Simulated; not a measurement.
The reference is SiC (space group P6_3mc, No. 186; a = 3.078 Å, c = 10.076 Å).

Modification: a negative pressure, −2 GPa.

Levels (PAW, earlier PAW set): PBEsol (420 eV, spin-orbit coupling left out); r2SCAN (500 eV, no spin-orbit coupling); HSE06 (420 eV, spin-orbit coupling left out); PBEsol+SOC (420 eV, noncollinear with spin-orbit coupling).

One geometry, relaxed with PBEsol, under each level:

The valence-band top lists the three highest levels at Γ (Kramers pairs under SOC), from the VBM.

```tsv
level	band gap	lowest conduction level above the VBM at special points	valence-band top at Γ	pressure
PBEsol	2.12 eV	M 2.12 eV; L 2.53 eV; H 3.12 eV; K 3.86 eV	0.00, 0.00, -0.05 eV	-1.99 GPa
r2SCAN	2.59 eV	M 2.59 eV; L 3.03 eV; H 3.66 eV; K 4.42 eV	–	-2.06 GPa
HSE06	3.14 eV	M 3.14 eV; L 3.57 eV; H 4.21 eV; Γ 6.18 eV	–	–
PBEsol+SOC	2.11 eV	M 2.11 eV; L 2.52 eV; H 3.11 eV; K 3.85 eV	0.00, -0.01, -0.06 eV	-1.99 GPa
```

Single points use the geometry relaxed with PBEsol. Their cutoffs differ, which shifts pressures a little. The hybrid gap comes from the SCF mesh plus the semilocal run's edge points and a few special points and is an upper bound. Differences between runs with and without spin-orbit coupling are approximate. Load acts through the strain it causes; cell and atoms are relaxed under it. No phonon test of stability was made.
